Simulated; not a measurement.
Cell and atoms of amorphous B₃₂N₃₂Cu: The frame is taken from the quench, at a set temperature of 300 K (mean kinetic temperature of the stretch 442 K), run with the CHGNet potential and a short-range wall. N atoms were pushed apart under 1.9 Å during the dynamics, to hinder bonds among them. The volume is set by the preparation, not predicted. It is a model cell: composition and starting density were chosen by hand, and all elements were melted together. The stretch lasted under a few ps.

```
CELL_PARAMETERS angstrom
      8.75132     0.00000     0.00000
      0.00000     8.75132     0.00000
      0.00000     0.00000     8.75132
ATOMIC_POSITIONS crystal
  B  0.02950 0.80444 0.03973
  B  0.42042 0.51046 0.56194
  B  0.75145 0.55005 0.93658
  B  0.32957 0.89323 0.79153
  B  0.23812 0.36913 0.86872
  B  0.65243 0.21395 0.38202
  B  0.94312 0.17935 0.48427
  B  0.94327 0.94476 0.27231
  B  0.75072 0.43793 0.18843
  B  0.17207 0.35302 0.48102
  B  0.95194 0.69061 0.76777
  B  0.04527 0.20517 0.24934
  B  0.99944 0.27810 0.73627
  B  0.11724 0.76863 0.29524
  B  0.73651 0.15596 0.85111
  B  0.20184 0.64705 0.83098
  B  0.57395 0.64190 0.13428
  B  0.38603 0.70368 0.35388
  B  0.88278 0.08460 0.06989
  B  0.16741 0.75281 0.57490
  B  0.40017 0.14164 0.28249
  B  0.68711 0.60453 0.66351
  B  0.36262 0.10039 0.99153
  B  0.64614 0.61168 0.39841
  B  0.47950 0.01148 0.54129
  B  0.97462 0.34141 0.00055
  B  0.61747 0.17217 0.11669
  B  0.43462 0.15062 0.75606
  B  0.47512 0.53370 0.85487
  B  0.73950 0.19643 0.65447
  B  0.31587 0.81153 0.08106
  B  0.89774 0.72260 0.49816
  N  0.94686 0.78442 0.34931
  N  0.67649 0.27955 0.23636
  N  0.77569 0.20565 0.49457
  N  0.49469 0.12056 0.41485
  N  0.48088 0.60268 0.43209
  N  0.15287 0.31182 0.30759
  N  0.39398 0.01256 0.66878
  N  0.60309 0.17310 0.74158
  N  0.98701 0.21278 0.09448
  N  0.26705 0.75908 0.72506
  N  0.06711 0.36054 0.86984
  N  0.04247 0.71357 0.90458
  N  0.29828 0.41569 0.55052
  N  0.30114 0.52159 0.87601
  N  0.04916 0.26577 0.57037
  N  0.58585 0.58888 0.97750
  N  0.72309 0.11640 0.00239
  N  0.43456 0.74319 0.18619
  N  0.91765 0.92414 0.09660
  N  0.01594 0.72201 0.61308
  N  0.53244 0.54476 0.69139
  N  0.99781 0.08199 0.34141
  N  0.44601 0.13670 0.13201
  N  0.33853 0.22100 0.87145
  N  0.15755 0.80384 0.14359
  N  0.85853 0.19099 0.76621
  N  0.69669 0.58004 0.23673
  N  0.23732 0.74989 0.42107
  N  0.74648 0.65688 0.51468
  N  0.84027 0.44538 0.04304
  N  0.33826 0.92712 0.94787
  N  0.80069 0.61257 0.78691
  Cu 0.27285 0.43701 0.18575
```

Computed with PBE, scalar-relativistic without spin-orbit coupling (plane waves to 420 eV, PAW). Sampling: one k-point at (1/4, 1/4, 1/4); Fermi-Dirac width 0.02 eV; collinear spin, started from a total moment of 1 μB (at the end a net moment of 1.0 μB).

Q: What static pressure (without the ions' kinetic part) does the frame have on this sampling and cutoff?

A: -44.3 kbar

Q: List the forces that the calculation returns.

A: 
```json
[
 {"atom": "B1", "Fx": "-0.83", "Fy": "1.36", "Fz": "-0.52"},
 {"atom": "B2", "Fx": "1.54", "Fy": "0.99", "Fz": "0.13"},
 {"atom": "B3", "Fx": "0.37", "Fy": "-0.11", "Fz": "0.17"},
 {"atom": "B4", "Fx": "0.34", "Fy": "0.29", "Fz": "-3.52"},
 {"atom": "B5", "Fx": "0.13", "Fy": "-1.13", "Fz": "0.39"},
 {"atom": "B6", "Fx": "-0.38", "Fy": "-1.44", "Fz": "1.05"},
 {"atom": "B7", "Fx": "-0.39", "Fy": "-0.74", "Fz": "-2.80"},
 {"atom": "B8", "Fx": "-0.37", "Fy": "-2.87", "Fz": "-0.54"},
 {"atom": "B9", "Fx": "0.23", "Fy": "-2.77", "Fz": "-1.98"},
 {"atom": "B10", "Fx": "0.10", "Fy": "-2.42", "Fz": "-0.90"},
 {"atom": "B11", "Fx": "-1.10", "Fy": "-1.02", "Fz": "0.44"},
 {"atom": "B12", "Fx": "1.37", "Fy": "1.10", "Fz": "-1.79"},
 {"atom": "B13", "Fx": "0.36", "Fy": "-0.23", "Fz": "-0.42"},
 {"atom": "B14", "Fx": "-0.58", "Fy": "0.14", "Fz": "3.56"},
 {"atom": "B15", "Fx": "-4.53", "Fy": "-0.21", "Fz": "2.15"},
 {"atom": "B16", "Fx": "-0.25", "Fy": "2.07", "Fz": "1.55"},
 {"atom": "B17", "Fx": "-1.03", "Fy": "0.39", "Fz": "-0.06"},
 {"atom": "B18", "Fx": "-0.60", "Fy": "0.22", "Fz": "-1.27"},
 {"atom": "B19", "Fx": "-0.39", "Fy": "-0.39", "Fz": "-1.67"},
 {"atom": "B20", "Fx": "4.05", "Fy": "-0.27", "Fz": "0.75"},
 {"atom": "B21", "Fx": "0.21", "Fy": "-0.14", "Fz": "1.26"},
 {"atom": "B22", "Fx": "0.20", "Fy": "0.21", "Fz": "0.84"},
 {"atom": "B23", "Fx": "-0.47", "Fy": "-1.20", "Fz": "-1.42"},
 {"atom": "B24", "Fx": "-1.05", "Fy": "0.13", "Fz": "-1.64"},
 {"atom": "B25", "Fx": "0.20", "Fy": "0.95", "Fz": "-2.78"},
 {"atom": "B26", "Fx": "-2.57", "Fy": "2.38", "Fz": "0.89"},
 {"atom": "B27", "Fx": "-0.04", "Fy": "0.56", "Fz": "-0.37"},
 {"atom": "B28", "Fx": "1.86", "Fy": "0.46", "Fz": "-1.04"},
 {"atom": "B29", "Fx": "1.31", "Fy": "2.54", "Fz": "-1.24"},
 {"atom": "B30", "Fx": "-1.12", "Fy": "-0.06", "Fz": "-2.38"},
 {"atom": "B31", "Fx": "0.16", "Fy": "0.85", "Fz": "1.79"},
 {"atom": "B32", "Fx": "0.84", "Fy": "0.12", "Fz": "-2.27"},
 {"atom": "N33", "Fx": "1.74", "Fy": "1.58", "Fz": "-1.16"},
 {"atom": "N34", "Fx": "0.34", "Fy": "0.91", "Fz": "-0.52"},
 {"atom": "N35", "Fx": "-0.65", "Fy": "-0.29", "Fz": "0.42"},
 {"atom": "N36", "Fx": "1.50", "Fy": "0.43", "Fz": "0.27"},
 {"atom": "N37", "Fx": "1.02", "Fy": "-0.23", "Fz": "-0.36"},
 {"atom": "N38", "Fx": "1.06", "Fy": "1.55", "Fz": "1.56"},
 {"atom": "N39", "Fx": "-2.29", "Fy": "-1.06", "Fz": "3.00"},
 {"atom": "N40", "Fx": "0.06", "Fy": "0.96", "Fz": "0.69"},
 {"atom": "N41", "Fx": "0.07", "Fy": "-2.77", "Fz": "1.44"},
 {"atom": "N42", "Fx": "-1.01", "Fy": "-0.25", "Fz": "-1.27"},
 {"atom": "N43", "Fx": "1.33", "Fy": "-0.63", "Fz": "-3.22"},
 {"atom": "N44", "Fx": "1.48", "Fy": "-0.70", "Fz": "-1.13"},
 {"atom": "N45", "Fx": "-0.60", "Fy": "0.06", "Fz": "1.08"},
 {"atom": "N46", "Fx": "0.78", "Fy": "-0.68", "Fz": "1.04"},
 {"atom": "N47", "Fx": "0.08", "Fy": "1.02", "Fz": "2.29"},
 {"atom": "N48", "Fx": "-0.31", "Fy": "-1.49", "Fz": "-1.37"},
 {"atom": "N49", "Fx": "0.01", "Fy": "-0.24", "Fz": "2.87"},
 {"atom": "N50", "Fx": "0.43", "Fy": "-1.23", "Fz": "-0.24"},
 {"atom": "N51", "Fx": "0.26", "Fy": "0.83", "Fz": "1.38"},
 {"atom": "N52", "Fx": "-3.11", "Fy": "-0.65", "Fz": "1.15"},
 {"atom": "N53", "Fx": "-0.35", "Fy": "-1.29", "Fz": "2.09"},
 {"atom": "N54", "Fx": "-2.23", "Fy": "-0.19", "Fz": "2.85"},
 {"atom": "N55", "Fx": "0.60", "Fy": "-0.02", "Fz": "-0.44"},
 {"atom": "N56", "Fx": "-0.34", "Fy": "-0.19", "Fz": "0.97"},
 {"atom": "N57", "Fx": "2.37", "Fy": "-1.13", "Fz": "-0.78"},
 {"atom": "N58", "Fx": "4.17", "Fy": "1.29", "Fz": "-2.03"},
 {"atom": "N59", "Fx": "-2.74", "Fy": "1.93", "Fz": "2.02"},
 {"atom": "N60", "Fx": "-1.94", "Fy": "0.32", "Fz": "-1.44"},
 {"atom": "N61", "Fx": "0.20", "Fy": "-0.27", "Fz": "1.32"},
 {"atom": "N62", "Fx": "-0.45", "Fy": "0.56", "Fz": "-1.31"},
 {"atom": "N63", "Fx": "0.64", "Fy": "1.58", "Fz": "2.38"},
 {"atom": "N64", "Fx": "0.45", "Fy": "0.27", "Fz": "0.28"},
 {"atom": "Cu65", "Fx": "-0.16", "Fy": "0.27", "Fz": "-0.19"}
]
```
(forces in eV/Å)
